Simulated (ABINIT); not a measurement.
## ABINIT run on Li (P6_3/mmc, 4 atoms in the cell): self-consistent single point

Method of the run: PBE, norm-conserving pseudopotentials (PseudoDojo nc-sr-05 PBE standard) (plane waves; ABINIT).

This input was run:

```
# Li, PseudoDojo nc-sr-05 PBE standard
pp_dirpath "./"
pseudos "Li.upf"
acell 3.0859751470 3.0859751470 10.3898860000 Angstrom
rprim
         1.0000000000   -0.0000000921    0.0000000000
        -0.4999999203    0.8660254498    0.0000000000
         0.0000000000    0.0000000000    1.0000000000
natom 4
ntypat 1
znucl 3
typat 1 1 1 1
xred
         0.0000000000    0.0000000000    0.0000000000
         0.0000000000    0.0000000000    0.5000000000
         0.3333333333    0.6666666667    0.2500000000
         0.6666666667    0.3333333333    0.7500000000
ecut 74 Ry
ixc 11
occopt 3
tsmear 0.00367493
nband 11
kptopt 1
ngkpt 16 16 5
nshiftk 1
shiftk 0 0 0
nstep 50
tolvrs 1.0e-11
prtwf 0
prtden 0
```

Output (repeated stretches shortened):

```
 Symmetries : space group P6_3/m m c (#194); Bravais hP (primitive hexag.)

 -outvars: echo values of preprocessed input variables --------
            acell      5.8316478807E+00  5.8316478807E+00  1.9634039092E+01 Bohr
             ecut      3.70000000E+01 Hartree
              ixc          11
         kptrlatt       16    0    0      0   16    0      0    0    5
          kptrlen      9.33063661E+01
            natom           4
            nband          11
            ngfft          32      32     108
             nkpt          90
            nstep          50
             nsym          24
           ntypat           1
           occopt           3
            rprim      1.0000000000E+00 -9.2100000000E-08  0.0000000000E+00
                      -4.9999992030E-01  8.6602544980E-01  0.0000000000E+00
                       0.0000000000E+00  0.0000000000E+00  1.0000000000E+00
          spgroup         194
           tolvrs      1.00000000E-11
           tsmear      3.67493000E-03 Hartree
            typat      1  1  1  1
             xred      0.0000000000E+00  0.0000000000E+00  5.5511151231E-17
                       0.0000000000E+00  0.0000000000E+00  5.0000000000E-01
                       3.3333333333E-01  6.6666666667E-01  2.5000000000E-01
                       6.6666666667E-01  3.3333333333E-01  7.5000000000E-01
            znucl        3.00000

== DATASET  1 ==================================================================

 Exchange-correlation functional for the present dataset will be:
  GGA: Perdew-Burke-Ernzerhof functional - ixc=11
 Citation for XC functional:
  J.P.Perdew, K.Burke, M.Ernzerhof, PRL 77, 3865 (1996)

 Real(R)+Recip(G) space primitive vectors, cartesian coordinates (Bohr,Bohr^-1):
 R(1)=  5.8316479 -0.0000005  0.0000000  G(1)=  0.1714781  0.0990029  0.0000000
 R(2)= -2.9158235  5.0503555  0.0000000  G(2)=  0.0000000  0.1980059  0.0000000
 R(3)=  0.0000000  0.0000000 19.6340391  G(3)=  0.0000000  0.0000000  0.0509320
 Unit cell volume ucvol=  5.7825962E+02 bohr^3
 Angles (23,13,12)=  9.00000000E+01  9.00000000E+01  1.20000000E+02 degrees

 getcut: wavevector=  0.0000  0.0000  0.0000  ngfft=  32  32 108
         ecut(hartree)=     37.000   => boxcut(ratio)=   2.00398

12 -101130 1 -1 1944                          pspcod,pspxc,lmax,lloc,mmax
     nproj     2     2

   1.31685990E+02                                ecore*ucvol(ha*bohr**3)

_setup2: Arith. and geom. avg. npw (full set) are    6216.384    6216.351

--- !BeginCycle
solver: {iscf: 7, nstep: 50, nline: 4, wfoptalg: 0, }
tolerances: {tolvrs: 1.00E-11, }
...

     iter   Etot(hartree)      deltaE(h)  residm     vres2
 ETOT  1  -28.799514262478    -2.880E+01 1.150E-01 7.638E-01
 ETOT  2  -28.817820691149    -1.831E-02 9.893E-04 1.286E-01
 ETOT  3  -28.817830491343    -9.800E-06 2.187E-04 2.369E-03
 ETOT  4  -28.817830563156    -7.181E-08 3.188E-04 1.754E-04
 ETOT  5  -28.817830568171    -5.015E-09 1.541E-04 2.633E-06
 ETOT  6  -28.817830568315    -1.447E-10 6.422E-05 1.195E-07
 ETOT  7  -28.817830568320    -5.077E-12 3.367E-05 1.227E-09
 ETOT  8  -28.817830568320     3.553E-13 8.347E-06 3.374E-11
 ETOT  9  -28.817830568320    -2.416E-13 5.036E-06 5.837E-13

 At SCF step    9       vres2   =  5.84E-13 < tolvrs=  1.00E-11 =>converged.

 Cartesian components of stress tensor (hartree/bohr^3)
  sigma(1 1)=  1.68564558E-05  sigma(3 2)=  0.00000000E+00
  sigma(2 2)=  1.68564558E-05  sigma(3 1)=  0.00000000E+00
  sigma(3 3)=  3.94999727E-05  sigma(2 1)=  2.88978208E-14

 ----iterations are completed or convergence reached----

 reduced coordinates (array xred) for    4 atoms
       0.000000000000      0.000000000000      0.000000000000
       0.000000000000      0.000000000000      0.500000000000
       0.333333333333      0.666666666667      0.250000000000
       0.666666666667      0.333333333333      0.750000000000
 cartesian forces (eV/Angstrom) at end:
    1     -0.00000000000000    -0.00000000000000    -0.00000000000000
    2     -0.00000000000000    -0.00000000000000    -0.00000000000000
    3     -0.00000000000000    -0.00000000000000    -0.00000000000000
    4      0.00000000000000     0.00000000000000    -0.00000000000000
 frms,max,avg= 6.8540413E-28 2.0562124E-27   0.000E+00  0.000E+00  0.000E+00 e/A
 length scales=  5.831647880722  5.831647880722 19.634039091903 bohr
              =  3.085975147000  3.085975147000 10.389886000000 angstroms
 Fermi (or HOMO) energy (hartree) =   0.00910   Average Vxc (hartree)=  -0.25143
 Eigenvalues (hartree) for nkpt=  90  k points:
 kpt#   1, nband= 11, wtk=  0.00078, kpt=  0.0000  0.0000  0.0000 (reduced coord)
  -1.70306   -1.70283   -1.70282   -1.70259   -0.11887   -0.08031   -0.08030    0.00438
   0.10145    0.27496    0.27506
      occupation numbers for kpt#   1
   2.00000    2.00000    2.00000    2.00000    2.00000    2.00000    2.00000    1.56679
   0.00000    0.00000    0.00000
 prteigrs : prtvol=0 or 1, do not print more k-points.

--- !EnergyTerms
comment             : Components of total free energy in Hartree
kinetic             :  2.08193327174653E+01
hartree             :  7.26060951104861E+00
xc                  : -6.66201956800249E+00
Ewald energy        : -9.90438783340176E+00
psp_core            :  2.27728142046023E-01
local_psp           : -2.19723759574487E+01
non_local_psp       : -1.85844331533901E+01
internal            : -2.88155461416831E+01
'-kT*entropy'       : -2.28442663728386E-03
total_energy        : -2.88178305683204E+01
total_energy_eV     : -7.84173049607007E+02
band_energy         : -1.37810799198809E+01
...

-Cartesian components of stress tensor (GPa)         [Pressure= -7.1800E-01 GPa]
- sigma(1 1)=  4.95933968E-01  sigma(3 2)=  0.00000000E+00
- sigma(2 2)=  4.95933969E-01  sigma(3 1)=  0.00000000E+00
- sigma(3 3)=  1.16212912E+00  sigma(2 1)=  8.50203097E-10

 Calculation completed.
```

The run converged in 9 iterations.

The starting cell comes from a database of computed structures (which also holds hypothetical and non-ambient phases and stackings), without a prior relaxation at this level. Its lattice was rescaled by a random factor within 2.5 % of one.

Cost on one core of a shared machine: roughly 60 s.
